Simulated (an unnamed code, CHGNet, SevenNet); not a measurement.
AlCl3 (C2/m, No. 12): enthalpy of formation by level of theory

No measured value is used here.

```json
[
 {"level (code)": "CHGNet 0.3.0 (CHGNet)", "value (eV/atom)": "-1.991"},
 {"level (code)": "SevenNet-0 (SevenNet)", "value (eV/atom)": "-1.583"},
 {"level (code)": "SevenNet-l3i5 (SevenNet)", "value (eV/atom)": "-1.559"},
 {"level (code)": "LDA (unnamed code)", "value (eV/atom)": "-1.780"},
 {"level (code)": "PBE (unnamed code)", "value (eV/atom)": "-1.559"},
 {"level (code)": "PBEsol (unnamed code)", "value (eV/atom)": "-1.612"},
 {"level (code)": "PBE-D3(BJ) (unnamed code)", "value (eV/atom)": "-1.658"},
 {"level (code)": "PBE-D4 (unnamed code)", "value (eV/atom)": "-1.667"}
]
```

CHGNet 0.3.0, SevenNet-0, SevenNet-l3i5: a reference is a gas molecule, outside the model's training data. CHGNet 0.3.0: the cell moved over 20 % in volume from its start. CHGNet 0.3.0: the energies of CHGNet 0.3.0 hold corrections fitted to measured formation enthalpies. Each level is taken at its own relaxed cell, except that PBE-D4 shares the cell of PBE-D3(BJ). The unnamed code's density-functional and Hartree–Fock values are scalar-relativistic unless marked +SOC, with PAW data made under PBE.

Machine-learned potentials (CHGNet 0.3.0, SevenNet-0, SevenNet-l3i5) are trained on DFT data, which may include these solids.

The unnamed code is a program for electronic structure.
